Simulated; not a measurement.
One system, several functionals: Li2O (antifluorite), {111} plane, cut in the gap of 0.67 Å between Li and O layers, slip along 1/2<110>

Plane waves (420 eV; r2SCAN 500 eV), PAW. Every level runs on PBE's geometry and lattice, references too; where a level's own lattice differs, its energies carry a bias. One fault in a tilted cell, atoms relaxed along the normal alone, height held. The relaxation kept the symmetry of its start, so a lower minimum of less symmetry isn't excluded. Γ-centred 9×9×2 mesh, Fermi-Dirac smearing of 0.05 eV. Spin-orbit coupling is left out.

```tsv
level	highest fault energy of the shifts 1/6, 1/3, 1/2 and 2/3 (J/m²)	pressure of the bulk reference at PBE's lattice (GPa)	cost of a single point against PBEsol's (rough)
LDA	2.88	…	0.9
PBEsol	3.04	…	1
PBE	3.11	0.0	like PBEsol
r2SCAN	3.20	…	2
```

Question: Fill in the missing entries.

Answer: 
- LDA, pressure of the bulk reference at PBE's lattice (GPa): -6.9
- PBEsol, pressure of the bulk reference at PBE's lattice (GPa): -2.4
- r2SCAN, pressure of the bulk reference at PBE's lattice (GPa): -2.8
